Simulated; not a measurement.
The structure below was relaxed with PBEsol (plane waves to 420 eV, PAW, scalar-relativistic without spin-orbit coupling), earlier PAW set.

```
CELL_PARAMETERS angstrom
      0.00000     3.02138     3.02138
      3.02138     0.00000     3.02138
      3.02138     3.02138     0.00000
ATOMIC_POSITIONS crystal
  I  0.75000 0.75000 0.75000
  Pt 0.00000 0.00000 0.00000
```

Q: Find the space group and the Wyckoff positions.

A: Space group F-43m (No. 216); a = b = c = 6.0428 Å, α = β = γ = 90.00°. In the axes given above, I is on 4d (0.75, 0.75, 0.75); turning the axes by 90° about z gives the equivalent description with I on 4c, listed here.

| atom | site | symmetry | x | y | z |
|---|---|---|---|---|---|
| I | 4c | -43m | 0.2500 | 0.2500 | 0.2500 |
| Pt | 4a | -43m | 0.0000 | 0.0000 | 0.0000 |

Q: Describe the coordination.

A: The crystal has 8 atoms in its conventional cell. Lattice parameters: a = b = c = 6.043 Å, α = β = γ = 90.00°. I has 4 Pt at 2.617 Å (tetrahedral). Pt sees 4 I at 2.617 Å (tetrahedral). (Neighbours: up to the widest gap in distance over summed covalent radii, below 1.35, at either atom; cation-cation and far metal-metal contacts left out.)

Whether these cells are dynamically stable was not tested. The final runs are not spin-polarised. An odd electron count without spin: PtI. The cell was made from CuI by this change: Cu → Pt; the result is a hypothetical phase, not in the database extracts checked. PtI has a high density of states at the Fermi level and may be magnetic at this level.

The program is a first-principles code.
